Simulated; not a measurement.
Structures of equal composition on the (0001) surface of hcp Co, ferromagnetic: a layer of Cu in place of the second plane; a layer of Cu in place of the third plane. The slabs share one bottom face, and each structure is named by its start. These are constructed structures in small cells; real faces may alloy, dewet or reconstruct in larger ones, and not all known structures of the face are among them. Slabs of about 10 Å, Fermi-Dirac smearing of 0.1 eV. Bottom of the slabs: a bare face, its two planes held. Relaxed from the named starts with such symmetry as they have, on meshes of like density; energies extrapolated to zero smearing; spin only where a row says so; no spin-orbit coupling, no U. Brackets mark spin-polarised runs, whose order is one that fits the cell. Where a second, spin-polarised start was run, the lower counts.

Method: PBE (plane waves to 420 eV, PAW).

**Question.** Order them by energy per 1x1 cell (lowest first) at the level PBE.

**Answer.** a layer of Cu in place of the third plane (0.000 eV [spin, 8.3 μB a cell]), a layer of Cu in place of the second plane (0.102 eV [spin, 8.2 μB a cell])
